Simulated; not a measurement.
The parent structure is ZnAu in the CsCl type structure (space group Pm-3m, No. 221; a = 3.187 Å; relaxed with 0.1 eV smearing). Axes: x, y, z lie along the cube axes.

All numbers come from DFT with PBE, PAW potentials and a 420 eV plane-wave cutoff, spin-orbit coupling left out.

It is then changed as follows: compressive biaxial strain of 0.83 % in the plane normal to [111], as in epitaxy on a mismatched substrate; the out-of-plane cell vector and the atoms relax.

### Question
Predict the new energy relative to the base.

### Answer
The energy goes up by 1.3 meV/atom.

### Question
What happens to the out-of-plane strain?

### Answer
The out-of-plane strain comes out as +0.86 %.

Whether these cells are dynamically stable was not tested.
